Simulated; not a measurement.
Base system: InSb in the zinc blende structure (space group F-43m, No. 216; a = 6.635 Å). Axes: x, y, z lie along the cube axes.

The values are results of PBE (PAW; 420 eV plane waves; without spin-orbit coupling), not measurements.

Base values:

The shortest interatomic distance comes out as 2.873 Å.

Now apply this change: strain tensor (xx, yy, zz, yz, xz, xy) = (−1.24, +0.20, +0.57, +0.50, +0.99, −0.04) %, atoms relaxed at fixed cell.

Q: Predict the new largest internal atomic displacement.

A: The largest internal atomic displacement is 0.012 Å.

Q: What happens to the shortest interatomic distance?

A: The shortest interatomic distance shrinks by 0.015 Å to 2.858 Å.

Whether these cells are dynamically stable was not tested. The final runs are not spin-polarised.
